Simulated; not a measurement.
Band offset of AlP/ZnS (110) on ZnS by the potential line-up, from a (110) superlattice of 7 layers of AlP and 7 of ZnS (both in the zinc blende type), in-plane lattice that of ZnS; the cell holds Al7P7Zn7S7. Offsets are the edge of ZnS less that of AlP.

Values marked by level come from PBE (plane waves to 420 eV, PAW); HSE06 (plane waves to 420 eV, PAW). Geometries and values that name no level are of the first. Scalar-relativistic, without spin–orbit coupling; PBE gaps are too small against experiment. Its k-point mesh 6×5×1, Fermi–Dirac width 0.01 eV. HSE06 ran on meshes of its own (5×4×5); its edges and gaps are taken over the mesh and over extra points off it, mostly where PBE has its edges.

```
quantity (eV)                                          AlP    ZnS
---------------------------------------------------  -----  -----
valence edge over the bulk's mean potential (HSE06)  2.366  1.463
conduction edge over the same (HSE06)                4.537  4.689
```

In the superlattice the mean electrostatic potential energy in ZnS lies +0.046 eV against that in AlP (PBE).

**Question.** Work out the offsets.

**Answer.** Valence: 1.463 − (2.366) + (+0.046) = -0.86 eV. Conduction: 4.689 − (4.537) + (+0.046) = +0.20 eV.
